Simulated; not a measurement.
A geometry from early in the relaxation of the (111) (indexed on the two-atom tetragonal cell) surface of TiAl in its 1x1 cell (cut with top plane Al, bottom plane Ti), outermost plane spacing 0.90 Å in the ideal cut.

Host crystal: TiAl, a metal or without a clear band gap (PBE).

```
CELL_PARAMETERS angstrom
      3.99585     0.00000     0.00000
      1.99793     4.53140     0.00000
      0.00000     0.00000    26.00000
ATOMIC_POSITIONS crystal
  Ti 0.70140 0.59720 0.31033
  Al 0.40280 0.19440 0.34482
  Ti 0.10420 0.79160 0.37930
  Al 0.80560 0.38880 0.41379
  Ti 0.50700 0.98600 0.44827
  Al 0.20840 0.58320 0.48276
  Ti 0.90980 0.18040 0.51724
  Al 0.61120 0.77760 0.55173
  Ti 0.31260 0.37480 0.58621
  Al 0.01400 0.97199 0.62070
  Ti 0.71540 0.56919 0.65518
  Al 0.41680 0.16639 0.68967
```

Model: 12-atom slab, Al6Ti6, 9.9 Å thick at the start (thin: gaps and levels are the slab's own), 10x8x1 mesh, Fermi-Dirac 0.1 eV, dipole correction, one frame; held to the part of the start's symmetry that mesh and held atoms allow; no spin, no spin-orbit, no U.

Problem. Which of the free atoms feel forces over three tenths of the largest in PBE, and what are they?

Solution. 

```tsv
atom	Fx (eV/Å)	Fy	Fz
Ti1	0.00	-0.07	0.89
Al12	0.00	-0.01	-0.50
Al2	0.00	0.18	-0.40
Ti3	0.00	-0.17	-0.39
Al4	0.00	0.06	-0.28
```
